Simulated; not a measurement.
## ZnCu2SnSe4, element substitutions

The parent structure is ZnCu₂SnSe₄ (space group I-4, No. 82; a = 5.764 Å, c = 11.526 Å).

Each row replaces one element on all its sites; cell and atoms are relaxed.

The values are results of PBE (PAW; 420 eV plane waves; no spin-orbit coupling), earlier PAW set, not measurements.

Q: Only one of these has a band gap. Which?
(A) Sn → Pt
(B) Se → Br
(C) Sn → Be

A: B, Se → Br. Computed: Sn → Pt: zero; Se → Br: 0.51 eV; Sn → Be: zero

No phonon test of stability was made. As relaxed here, ZnCu2PtSe4, ZnCu2SnBr4 and BeZnCu2Se4 are hypothetical phases, not in the database extracts checked. No Hubbard U is applied. All final runs are without spin polarisation. ZnCu2SnBr4 changed shape or symmetry markedly on relaxing and may have left the parent's structure type. ZnCu2PtSe4 has a high density of states at the Fermi level and may be magnetic at this level. Gaps under 0.05 eV, about the width of the smearing, are given as zero. A zero or small gap of ZnCu2SnSe4 can be the functional's error rather than a property of the material.
